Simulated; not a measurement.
## Pt on a Cu site (surface) in a 3x3 cell of the 1x1 (100) surface of fcc Cu

Calculation: PBE (plane waves to 420 eV, PAW).

Set-up: 36 atoms, 5.3 Å thick at the start (thin: gaps and levels are the slab's own); mesh 4x4x1; 0.1 eV smearing; dipole correction on; 9 atoms held, the rest relaxed; held to the start's symmetry, so lower structures may exist; no spin, no spin-orbit, no U.

formation energy against fcc Cu, fcc Pt: -0.39 eV
work function of the top face: 4.71 eV
change of the work function: 0.16 eV
change of the step from the bottom to the top vacuum level, against the clean slab: 0.17 eV
energy released by relaxation: 0.074 eV
largest move of an atom (the Pt, outwards): 0.10 Å
